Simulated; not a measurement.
Amorphous cells of 8 compositions: the gap between the highest filled and lowest empty level at the zone centre, by PBE and by a single point of r2SCAN on the same geometry (PBE, scalar-relativistic without spin-orbit coupling (plane waves to 420 eV, PAW); r2SCAN at 500 eV). The networks come from melt-quench runs on the CHGNet potential at compositions and starting densities chosen by hand, with anions pushed apart in the CHGNet dynamics, and DFT then relaxed them. The cells are small and were quenched far faster than real films, so single cells scatter. Defect or tail levels can set these gaps. In F the highest filled level stands well above the other filled ones and looks like the bottom of the conduction band, filled by electrons from Sb: its value is then a spacing between conduction levels in a small cell, not a band gap. The rows are the first to finish with both values and no moments.

```json
[
 {"cell": "A (In24O38Si, 6.38 g/cm3)", "PBE gap x (eV)": "0.31", "r2SCAN gap y (eV)": "0.71"},
 {"cell": "B (In24O39Ga2, 6.42 g/cm3)", "PBE gap x (eV)": "0.42", "r2SCAN gap y (eV)": "0.89"},
 {"cell": "C (In24O39Lu2, 6.53 g/cm3)", "PBE gap x (eV)": "0.64", "r2SCAN gap y (eV)": "withheld"},
 {"cell": "D (In24O38Hf, 6.62 g/cm3)", "PBE gap x (eV)": "0.64", "r2SCAN gap y (eV)": "1.07"},
 {"cell": "E (In24O39W, 6.60 g/cm3)", "PBE gap x (eV)": "0.65", "r2SCAN gap y (eV)": "1.11"},
 {"cell": "F (In24O39Sb2, 6.42 g/cm3)", "PBE gap x (eV)": "1.99", "r2SCAN gap y (eV)": "2.17"},
 {"cell": "G (Si24O49Ag2, 2.47 g/cm3)", "PBE gap x (eV)": "2.87", "r2SCAN gap y (eV)": "3.34"},
 {"cell": "H (Si24O49Ca, 2.35 g/cm3)", "PBE gap x (eV)": "4.23", "r2SCAN gap y (eV)": "4.85"}
]
```

### Question
Fit a straight line through the 7 full rows and predict the withheld value for C (In24O39Lu2, 6.53 g/cm3).

### Answer
Means: x = 1.587, y = 2.020. Slope = Σ(Δx Δy) / Σ(Δx²) = 13.98 / 13.56 = 1.03; the r.m.s. residual is 0.114. Prediction: 2.020 + 1.03 × (0.64 − 1.587) = 1.04. The run gave 1.09, 0.05 above the line.
